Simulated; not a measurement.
The reference is Bi₂Te₃ in the Bi2Te3 type structure (space group R-3m, No. 166; a = 4.396 Å, c = 31.389 Å (hexagonal axes)). Axes: x lies along a and z along c of the hexagonal cell.

Method: r2SCAN+rVV10/PAW, no spin-orbit coupling, earlier PAW set.

For the base:

| Property | Result |
|---|---|
| Electron mass | 0.43 mₑ along c, 0.089 mₑ across (at Γ) |
| Band gap | 0.68 eV |
| Valence-band top at Γ | 0.00, -0.85, -0.85 eV |

One thing is altered: the cell is stretched by 3.43 % along y with no lateral relaxation, atoms relaxed at fixed cell.

Q: What does the calculation give for the electron mass, band gap, largest internal atomic displacement and valence-band top at Γ after the change?

A: The electron mass goes from 0.43 mₑ along c, 0.089 mₑ across (at Γ) to 0.14 mₑ along x, 0.068 mₑ along y, 0.62 mₑ along z (at Γ); the band gap drops by 0.113 eV, from 0.68 eV to 0.56 eV; the largest internal atomic displacement is 0.068 Å; the valence-band top at Γ (three highest levels, from the VBM) goes from 0.00, -0.85, -0.85 eV to 0.00, -0.73, -0.90 eV.

Spin-orbit coupling, left out here, inverts the band edges of Bi₂Te₃ at Γ and strongly changes the gap and masses, so these values describe the uninverted bands and not the real material. Only the changed cell carries an imposed strain; the base is relaxed. Effective masses come from finite differences of ±0.01 Å⁻¹. No phonon test of stability was made.
